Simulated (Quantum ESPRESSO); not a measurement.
A working Quantum ESPRESSO input for VO₂ (P4_2/mnm, 6 atoms in the cell) (DFT, PBEsol, plane waves, GBRV 1.5 ultrasoft (PBESOL) pseudopotentials):

```fortran
&CONTROL
    calculation = 'scf'
    prefix = 'scf'
    outdir = './out'
    pseudo_dir = './'
    tprnfor = .true.
    tstress = .true.
/
&SYSTEM
    ibrav = 6
    celldm(1) = 8.4662697253
    celldm(3) = 0.675463605405
    nat = 6
    ntyp = 2
    ecutwfc = 50
    ecutrho = 400
    occupations = 'smearing'
    smearing = 'cold'
    degauss = 0.019992
    nspin = 2
    starting_magnetization(1) = 0.154
/
&ELECTRONS
    conv_thr = 1.0d-9
    mixing_beta = 0.3
/
ATOMIC_SPECIES
V     50.9415  v_pbesol_v1.4.uspp.F.UPF
O     15.9990  o_pbesol_v1.2.uspp.F.UPF
ATOMIC_POSITIONS {crystal}
V     0.0000000000    0.0000000000    0.0000000000
V     0.5000000000    0.5000000000    0.5000000000
O     0.2996400000    0.2996400000    0.0000000000
O     0.7003600000    0.7003600000    0.0000000000
O     0.2003600000    0.7996400000    0.5000000000
O     0.7996400000    0.2003600000    0.5000000000
K_POINTS {automatic}
6 6 9  0 0 0
```

The run converged in 16 iterations: free energy E − TS -5705.3544 eV; Fermi level (on the code's own zero) 10.39 eV; pressure -12.76 GPa; largest force (vector length) 0.329 eV/Å; size of the cell's spin moment 2.00 μB; site moments (μB, in the program's spheres or projections) V 0.85, V 0.85, O -0.06, O -0.06, O -0.06, O -0.06. Each of these slips is then made, one at a time:

(1)
```diff
-    ecutwfc = 50
-    ecutrho = 400
+    ecutwfc = 25
+    ecutrho = 200
```

(2)
```diff
-O     15.9990  o_pbesol_v1.2.uspp.F.UPF
+O     15.9990  o_pbe_v1.2.uspp.F.UPF
```

Problem. Predict the outcome of each change.

Solution. 
(1) An energy in the wrong unit. The run converged in 17 iterations without an error; against the sound input the free energy goes up by 847 meV/atom, the pressure goes from -12.76 to -88.68 GPa, the largest force goes from 0.329 to 0.138 eV/Å and the size of the net moment stays at 0.33 μB/atom.

(2) Potentials made for another functional. The program stopped before any SCF iteration.
```
Error in routine set_dft_from_name (4):
conflicting values for igcx
```

The starting cell comes from a database of computed structures (which also holds hypothetical and non-ambient phases and stackings), without a prior relaxation at this level. Its lattice was rescaled by a random factor within 2.5 % of one. The magnetic order is the one reached from the typed start; others were not searched systematically. In the base run, with a pressure of about -13 GPa the cell is away from its equilibrium volume at this level.

Left out of this page: 3 runs of the series outside the window shown, repeating another row's setting, or not comparable.
